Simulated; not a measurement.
BAs, thickness series

Take BAs in the zinc blende structure (space group F-43m, No. 216; a = 4.8093 Å) as the base. Axes: x, y, z lie along the cube axes.

Free-standing slabs (2 atom(s) a layer) normal to [110] with 15 Å of vacuum; in-plane cell held at bulk.

Level of theory: plane-wave PAW DFT at the PBE level (unnamed code 420 eV), without spin-orbit coupling.

Only one of these has no band gap. Which?
A) 7 layers
B) 4 layers
C) 3 layers
D) 2 layers
E) 6 layers

C, 3 layers. Computed: 4 layers: 0.48 eV; 2 layers: 1.17 eV; 7 layers: 0.20 eV; 6 layers: 0.42 eV; 3 layers: zero

Stability against distortions was not tested. The final runs are not spin-polarised. A zero or small gap of BAs can be the functional's error rather than a property of the material.
